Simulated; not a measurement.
By PBEsol, the system below comes out a metal.

## Open channels of FePt (P4/mmm, 2 atoms a cell, 13.9 Å³ an atom, -7 GPa at this level) against energy

Computed with PBEsol (plane waves, PAW).

Direction: normal of (001); mesh across the current 34×34; rigid bands, no spin-orbit coupling. The ferromagnetic order is imposed.

```csv
E − E_F (eV),"G/A, both spins (10¹⁵ S/m²)"
-1.5,1.4
-1.3,1.5
-1.1,1.6
-0.9,1.5
-0.7,1.5
-0.5,[?]
-0.3,0.84
-0.1,[?]
0.1,0.69
0.3,0.68
0.5,0.87
0.7,1.1
0.9,1.3
1.1,1.4
1.3,1.3
1.5,1.4
```

What belongs in the gaps?


- -0.5, G/A, both spins (10¹⁵ S/m²): 1.2
- -0.1, G/A, both spins (10¹⁵ S/m²): 0.80
